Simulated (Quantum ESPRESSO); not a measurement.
The steps of a band-structure calculation for the (111) slab of HgTe (cut from a parent of space group no. 216; a 2 × 2 surface cell of 16 atoms, so the bands are folded) with Quantum ESPRESSO.

Computed with PBE, GBRV 1.5 ultrasoft (PBE) pseudopotentials (plane waves; Quantum ESPRESSO).

Step 1 (scf):

```fortran
&control
    calculation = 'scf'
    prefix = 'HgTe'
    outdir = './work'
    pseudo_dir = './'
    tprnfor = .true.
    tstress = .true.
/
&system
    ibrav = 0
    nat = 16
    ntyp = 2
    ecutwfc = 40
    ecutrho = 200
    occupations = 'smearing'
    smearing = 'fermi-dirac'
    degauss = 0.0073499
/
&electrons
    conv_thr = 1e-10
    mixing_beta = 0.3
/
ATOMIC_SPECIES
Hg   200.5920  hg_pbe_v1.uspp.F.UPF
Te   127.6000  te_pbe_v1.uspp.F.UPF
ATOMIC_POSITIONS crystal
Hg    0.7083333333    0.7083333333    0.4770000000
Hg    0.2083333333    0.2083333333    0.4770000000
Hg    0.7083333333    0.2083333333    0.4770000000
Hg    0.2083333333    0.7083333333    0.4770000000
Hg    0.3750000000    0.3750000000    0.6609870000
Hg    0.8750000000    0.8750000000    0.6609870000
Hg    0.3750000000    0.8750000000    0.6609870000
Hg    0.8750000000    0.3750000000    0.6609870000
Te    0.2083333333    0.7083333333    0.3390130000
Te    0.7083333333    0.2083333333    0.3390130000
Te    0.2083333333    0.2083333333    0.3390130000
Te    0.7083333333    0.7083333333    0.3390130000
Te    0.8750000000    0.3750000000    0.5230000000
Te    0.3750000000    0.8750000000    0.5230000000
Te    0.8750000000    0.8750000000    0.5230000000
Te    0.3750000000    0.3750000000    0.5230000000
K_POINTS automatic
1 1 1  0 0 0
CELL_PARAMETERS angstrom
   9.2105669970     0.0000000000     0.0000000000
   4.6052834985     7.9765850026     0.0000000000
   0.0000000000     0.0000000000    20.6482000000
```

Step 2 (bands):

```fortran
&control
    calculation = 'bands'
    prefix = 'HgTe'
    outdir = './work'
    pseudo_dir = './'
    verbosity = 'high'
/
&system
    ibrav = 0
    nat = 16
    ntyp = 2
    ecutwfc = 40
    ecutrho = 200
    occupations = 'smearing'
    smearing = 'fermi-dirac'
    degauss = 0.0073499
    nbnd = 86
/
&electrons
    conv_thr = 1e-10
    startingwfc = 'random'
    diago_thr_init = 1.0d-6
    diagonalization = 'cg'
/
ATOMIC_SPECIES
Hg   200.5920  hg_pbe_v1.uspp.F.UPF
Te   127.6000  te_pbe_v1.uspp.F.UPF
ATOMIC_POSITIONS crystal
Hg    0.7083333333    0.7083333333    0.4770000000
Hg    0.2083333333    0.2083333333    0.4770000000
Hg    0.7083333333    0.2083333333    0.4770000000
Hg    0.2083333333    0.7083333333    0.4770000000
Hg    0.3750000000    0.3750000000    0.6609870000
Hg    0.8750000000    0.8750000000    0.6609870000
Hg    0.3750000000    0.8750000000    0.6609870000
Hg    0.8750000000    0.3750000000    0.6609870000
Te    0.2083333333    0.7083333333    0.3390130000
Te    0.7083333333    0.2083333333    0.3390130000
Te    0.2083333333    0.2083333333    0.3390130000
Te    0.7083333333    0.7083333333    0.3390130000
Te    0.8750000000    0.3750000000    0.5230000000
Te    0.3750000000    0.8750000000    0.5230000000
Te    0.8750000000    0.8750000000    0.5230000000
Te    0.3750000000    0.3750000000    0.5230000000
K_POINTS crystal_b
4
  0.00000000   0.00000000   0.00000000   4  ! G
  0.00000000  -0.50000000   0.00000000   2  ! M
  0.33333333  -0.33333333   0.00000000   5  ! K
  0.00000000   0.00000000   0.00000000   1  ! G
CELL_PARAMETERS angstrom
   9.2105669970     0.0000000000     0.0000000000
   4.6052834985     7.9765850026     0.0000000000
   0.0000000000     0.0000000000    20.6482000000
```

Step 3 (bands.x):

```fortran
&bands
    prefix = 'HgTe'
    outdir = './work'
    filband = 'bands.dat'
    lsym = .false.
/
```

Output of bands (abridged):

```
     Atomic positions and unit cell read from directory:
     ./work/HgTe.save/

     Found identity + (  0.5000  0.5000  0.0000) symmetry
     This is a supercell, fractional translations are disabled
     Message from routine setup:
     using ibrav=0 with symmetry is DISCOURAGED, use correct ibrav instead
     G-vector sticks info
     --------------------
     sticks:   dense  smooth     PW     G-vecs:    dense   smooth      PW
   [... lines left out ...]
     unit-cell volume          =   10237.2230 (a.u.)^3
     number of k points=    12  Fermi-Dirac smearing, width (Ry)=  0.0073
   [... lines left out ...]
    -6.9072  -6.9071  -6.9015  -6.9015  -6.9015  -6.8247  -6.8247  -6.8247
    -6.1601  -6.1601  -6.1601  -5.4948  -4.4143  -4.4143  -4.4143  -3.7165
    -2.7314  -2.7314  -2.7314  -2.7048  -2.7048  -2.7048  -2.4830  -2.4830
    -2.4830  -1.6169  -1.6169  -1.3461  -1.2834  -1.2834  -1.2834  -1.2565
    -1.2565  -1.2565  -0.9087  -0.9087  -0.4921   0.4135   0.4135   0.4135
     1.2417   1.2417   1.2417   2.5219   3.0538   3.0539

          k = 0.0000-0.1443 0.0000 ( 43751 PWs)   bands (ev):

   -12.5753 -12.2069 -12.1908 -12.1908 -11.3534 -11.1759 -11.1683 -11.1683
    -8.2426  -8.2414  -8.0970  -8.0944  -8.0944  -8.0477  -8.0359  -8.0359
    -7.9681  -7.8292  -7.8225  -7.8225  -7.8179  -7.8179  -7.7865  -7.7865
    -7.7850  -7.6975  -7.6740  -7.6740  -7.1383  -7.0540  -7.0392  -7.0392
    -6.9676  -6.9676  -6.9675  -6.9337  -6.9337  -6.9323  -6.9214  -6.9202
    -6.9077  -6.9076  -6.9041  -6.9015  -6.9015  -6.8279  -6.8276  -6.8276
    -6.1312  -6.1312  -6.0450  -5.4780  -4.4403  -4.4109  -4.4109  -3.7341
    -2.8928  -2.8928  -2.7074  -2.6694  -2.6213  -2.6213  -2.4697  -2.4579
    -2.4579  -1.8765  -1.6679  -1.3658  -1.3658  -1.3518  -1.2703  -1.2660
    -1.2259  -1.2259  -1.0141  -0.9240  -0.2001   0.4711   0.4941   0.4941
     1.3042   1.3407   1.3407   2.5695   3.0849   3.0991

   [... 10 blocks of this kind left out ...]
```

Output of bands.x (abridged):

```
     Reading xml data from directory:

     ./work/HgTe.save/

     G-vector sticks info
     --------------------
     sticks:   dense  smooth     PW     G-vecs:    dense   smooth      PW
     Sum        4177    3331    913               488671   349747   48969

     negative rho (up, down):  2.361E-04 0.000E+00
     Reading collected, re-writing distributed wavefunctions
     high-symmetry point:  0.0000 0.0000 0.0000   x coordinate   0.0000
     high-symmetry point:  0.0000-0.5774 0.0000   x coordinate   0.5774
     high-symmetry point:  0.3333-0.5774 0.0000   x coordinate   0.9107
     high-symmetry point:  0.0000 0.0000 0.0000   x coordinate   1.5774

     Plottable bands (eV) written to file bands.dat.gnu
     Bands written to file bands.dat

   JOB DONE.
```

The starting cell comes from a database of computed structures (which also holds hypothetical and non-ambient phases and stackings), without a prior relaxation at this level. The slab is cut from that crystal through the closely spaced layers, which leaves each outermost atom with a single bond, and its faces are unrelaxed. Its lattice was rescaled in the plane by a random factor within 2.5 % of one. The density comes from the Γ point alone, which is too coarse for a slab with partly filled surface bands, so the bands show the steps and aren't converged values. Spin–orbit coupling is left out, though it changes the bands of HgTe strongly. Spin polarisation is off, though cut faces can carry moments. The two faces of this cut differ, and no dipole correction was used.
